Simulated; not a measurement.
Functionals compared on NH3 on the 1x1 (100) surface of rock-salt TiC (cut with top plane C + Ti), one in a 2x2 cell, started at the site 'top Ti', in the program (plane waves, PAW). The structure was relaxed with PBE; the other rows are single points on it, each with its references at the same level. Cutoff 420 eV (500 eV for r2SCAN).

Host crystal: rock-salt TiC, a metal or without a clear band gap (PBE).

Model: 36-atom slab, 6.6 Å thick at the start under the adsorbate (thin: gaps and levels are the slab's own), 5x5x1 mesh, Fermi-Dirac 0.1 eV, dipole correction, 16 atoms held, the rest relaxed; held to the start's symmetry, so lower structures may exist; no spin, no spin-orbit, no U, no dispersion correction. At the end it is bonded to Ti. In PBE it is, or lies within 0.03 eV of, the lowest of the starts that converged. These notes are the PBE run's. Adsorption energies are against NH3(g). A negative adsorption energy means that the adsorbate is more stable on the surface than in its reference.

```csv
functional,adsorption energy (eV),work function of the top face (eV),change of the work function (eV),rough cost of the single point
PBE,-0.57,2.70,-1.75,–
RPBE,-0.34,2.58,-1.71,roughly 4 core-minutes
r2SCAN,-0.72,2.67,-1.84,roughly 7 core-minutes
```

The program is a first-principles code.
